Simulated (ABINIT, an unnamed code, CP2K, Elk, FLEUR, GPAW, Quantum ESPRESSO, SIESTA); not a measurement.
# Code comparison for CaF2 (Fm-3m, 3 atoms in the cell)

Self-consistent single point.

```
CaF2
1.0
    0.00000     2.76630     2.76630
    2.76630     0.00000     2.76630
    2.76630     2.76630     0.00000
Ca F
1 2
Direct
  0.00000   0.00000   0.00000
  0.75000   0.75000   0.75000
  0.25000   0.25000   0.25000
```

All programs got the same cell, k-point mesh and kind of occupations (some realise fixed ones as a very narrow smearing) (in the unnamed code's words: kpoints.mp_grid.grid = 7 7 7; scf.occupations.method = fixed); potentials, basis and cutoffs are each program's usual ones.

| code | model | pressure (GPa) | gap on the mesh (eV) | k-points | cutoff |
|---|---|---|---|---|---|
| GPAW | PBE, GPAW PAW datasets PBE (gpaw-data 1.0.1) | – | 7.086 | 20 | 900 eV |
| FLEUR | PBE, all-electron FLAPW (FLEUR), scalar-relativistic valence | – | 7.235 | 20 | Kmax 4 1/bohr |
| SIESTA | GGA PBE, numerical atomic orbitals DZP, PseudoDojo PBE standard norm-conserving potentials (rewritten from UPF to PSML) | -0.37 | 6.564 | 172 | grid 350 Ry |
| unnamed code | PBE, PAW files | -1.18 | 7.101 | 20 | default |
| CP2K | PBE, GPW, DZVP-MOLOPT-SR-GTH basis, GTH-PBE potentials (GTH_POTENTIALS) | 0.61 | 7.108 | 172 | grid 550 Ry |
| Quantum ESPRESSO | PBE, SSSP 1.1.2 efficiency (PBE) pseudopotentials | -1.32 | 7.092 | 20 | 40 Ry |
| Elk | PBE, all-electron FP-LAPW, Elk's shipped species files, APW+lo basis with extra local orbitals | – | 7.115 | 20 | rgkmax 8 |
| ABINIT | PBE, PAW (JTH v2.0 PBE PAW) | -1.28 | 7.091 | 20 | 24 Ha |

A dash marks a value that a program does not give, or that is left out as unsure.

Gaps are read on the mesh.

The spread over the programs that give each value: pressure within 1.93 GPa; gap on the mesh within 0.671 eV.

The starting cell comes from a database of computed structures (which also holds hypothetical and non-ambient phases and stackings), without a prior relaxation at this level. Its lattice was rescaled by a random factor within 2.5 % of one.

Question: Why do the programs differ, and what cannot be compared?

Answer: Differences of this kind can come from the potentials, where these differ, and from what each basis and cutoff leave unconverged. The zero of total energies and Fermi levels follows the potentials and each program's conventions, so they are not compared here. SIESTA and CP2K use small atom-centred bases, whose incompleteness enters pressures, forces and empty levels differently from a plane-wave cutoff. FLEUR and Elk treat all electrons, but the usual bases taken here (sphere radii, linearisation, local orbitals, empty states) were not tested for convergence, so the values are no reference for the others. The unnamed code's pressure is given at a fixed set of plane waves, as the other plane-wave codes print theirs; with its correction for the finite basis it is -0.88 GPa (the shift of 0.29 GPa shows how far the cutoff is from converged). The pressure of GPAW is left out: its cutoff lies under the one at which its stress was checked. The programs reduce the same mesh by symmetry to different extents, which changes the work and not the result. In the pressure, CP2K (by 1.89) lies more than 1 GPa from the median of the plane-wave programs. In the gap, FLEUR (by 0.143) and SIESTA (by 0.528) lie more than 0.12 eV from the median of the plane-wave programs.

The unnamed code is a quantum-chemistry and plane-wave program.

Keys are those of the unnamed code.
